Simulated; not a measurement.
A geometry from early in the relaxation of a constructed model of the (0001) surface of hcp Ru, p(2x2) surface alloy, Mn on one Ru site of the top plane (bottom of the slab: a bare face, its two planes held).

```yaml
crystal:
  lattice:
    - [5.44280, 0.00000, 0.00000]
    - [-2.72140, 4.71360, 0.00000]
    - [0.00000, 0.00000, 27.00000]
  atoms:
    - { symbol: Ru, position: [0.33333, 0.16667, 0.30144] }
    - { symbol: Ru, position: [0.33333, 0.66667, 0.30144] }
    - { symbol: Ru, position: [0.83333, 0.16667, 0.30144] }
    - { symbol: Ru, position: [0.83333, 0.66667, 0.30144] }
    - { symbol: Ru, position: [0.16667, 0.33333, 0.38094] }
    - { symbol: Ru, position: [0.16667, 0.83333, 0.38094] }
    - { symbol: Ru, position: [0.66667, 0.33333, 0.38094] }
    - { symbol: Ru, position: [0.66667, 0.83333, 0.38094] }
    - { symbol: Ru, position: [0.33333, 0.16667, 0.46044] }
    - { symbol: Ru, position: [0.33333, 0.66667, 0.46044] }
    - { symbol: Ru, position: [0.83333, 0.16667, 0.46044] }
    - { symbol: Ru, position: [0.83333, 0.66667, 0.46044] }
    - { symbol: Ru, position: [0.16667, 0.33333, 0.53994] }
    - { symbol: Ru, position: [0.16667, 0.83333, 0.53994] }
    - { symbol: Ru, position: [0.66667, 0.33333, 0.53994] }
    - { symbol: Ru, position: [0.66667, 0.83333, 0.53994] }
    - { symbol: Ru, position: [0.33333, 0.16667, 0.61945] }
    - { symbol: Ru, position: [0.33333, 0.66667, 0.61945] }
    - { symbol: Ru, position: [0.83333, 0.16667, 0.61945] }
    - { symbol: Ru, position: [0.83333, 0.66667, 0.61945] }
    - { symbol: Mn, position: [0.16667, 0.33333, 0.69856] }
    - { symbol: Ru, position: [0.16667, 0.83333, 0.69856] }
    - { symbol: Ru, position: [0.66667, 0.33333, 0.69856] }
    - { symbol: Ru, position: [0.66667, 0.83333, 0.69856] }
```

Slab: 24 atoms, 10.7 Å thick at the start; k 8x8x1, smearing 0.1 eV, dipole-corrected; one frame; held to the start's symmetry, so lower structures may exist; spin-polarised, no spin-orbit, no U.

### Question
Which of the free atoms feel forces over three tenths of the largest in PBE, and what are they? Held atoms (counted from 1): 1, 2, 3, 4, 5, 6, 7, 8.

### Answer


```csv
atom,Fx (eV/Å),Fy,Fz
Ru20,0.00,0.00,0.72
Ru22,0.10,0.06,-0.67
Ru23,0.00,-0.11,-0.67
Ru24,-0.10,0.06,-0.67
Ru17,-0.13,0.08,0.42
Ru18,0.00,-0.15,0.42
Ru19,0.13,0.08,0.42
Ru13,0.00,0.00,0.32
Ru9,-0.01,0.00,-0.22
Ru10,0.00,-0.01,-0.22
Ru11,0.01,0.00,-0.22
```
